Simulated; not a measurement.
## CaS: response to strain

Consider CaS in the rock salt structure (space group Fm-3m, No. 225).

```
CELL_PARAMETERS angstrom
      0.00000     2.85601     2.85601
      2.85601     0.00000     2.85601
      2.85601     2.85601     0.00000
ATOMIC_POSITIONS crystal
  Ca 0.00000 0.00000 0.00000
  S  0.50000 0.50000 0.50000
```

Cartesian axes are those of the cell as printed.

Strains are applied to the cell and any free atomic positions relax.

Computed with PBE, without spin-orbit coupling.

Notes on the quantities. energy relative to the base: free energy F.

```csv
uniaxial strain ε_zz (%),energy relative to the base (meV/atom)
-3,9.1
-2.5,6.2
-2,?
-1.5,2.1
-1,0.9
-0.5,0.2
0,0.0
```

Problem. Fit ΔE = Aε² + Bε³ (ε in %) to the rows shown and predict the withheld row.

Solution. Least squares on the printed values gives A = 0.864 and B = -0.049 meV/atom (largest residual 0.0 meV/atom); this predicts 3.9 meV/atom, and the run gives 3.9 meV/atom, in agreement.

Stability against distortions was not tested.
